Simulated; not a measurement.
Consider a (10-10) superlattice of 4 layers of AlP and 4 of MgS (both in the wurtzite type), in-plane lattice that of MgS; the cell holds Al8P8Mg8S8 (AlP and MgS held in this type, which need not be the stable form). Offsets are the edge of MgS less that of AlP.

Levels used, each named beside its values: PBE (plane waves to 420 eV, PAW); HSE06 (plane waves to 420 eV, PAW). Geometries and values that name no level are of the first. Scalar-relativistic, without spin–orbit coupling; PBE gaps are too small against experiment. Its k-point mesh 6×4×1, Fermi–Dirac width 0.01 eV. HSE06 ran on meshes of its own (5×3×3); its edges and gaps are taken over the mesh and over extra points off it, mostly where PBE has its edges.

Problem. Predict its period, gap and band alignment.

Solution. 
- period = 27.24 Å
- in-plane lattice vector = 4.054 Å
- strain of bulk AlP held on this lattice, in plane and along the normal = +4.28 and +1.74 %, then -2.02 %
- PBE gap of the superlattice over the mesh and listed points off it = 1.90 eV
- valence offset, MgS less AlP (PBE) = -1.66 eV
- valence offset, MgS less AlP (HSE06 edges on the PBE line-up) = -1.94 eV
